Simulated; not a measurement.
System: interstitial Be in zinc-blende AlP (charge state +2). The step: a direct jump of one Be atom; the atom moves 3.88 Å along (0.00, -0.50, -0.50) of the unit cell; the moving atom starts with neighbours 6 Al at 2.85; 4 P at 2.30 Å and ends with 6 Al at 2.85; 4 P at 2.31 Å. DFT values are from the program (plane-wave PAW, 420 eV unless said) in a cell of 64 host sites, spin-restricted, static, with no finite-size correction. The charge state is imposed; whether it is stable for some Fermi level was not computed. Sites that were not tried may lie lower. For the PBE band: the check of the saddle point's order was inconclusive, and it lies on a symmetry element of the cell, where a band can be held.

| Level | Forward barrier (eV) | Cost of the band or of the saddle's single point |
|---|---|---|
| PBE, a 2×2×2 k-point mesh shifted by half a step, band relaxed | 1.09 | about 3 core-hours (a rough figure) |
| PBE, a 3×3×3 k-point mesh shifted by half a step, same geometries | 1.09 | about 9 core-minutes (a rough figure) |
| r2SCAN at 500 eV, a 2×2×2 k-point mesh shifted by half a step, same geometries | 1.22 | about 5 core-minutes (a rough figure) |

The program is a first-principles code.
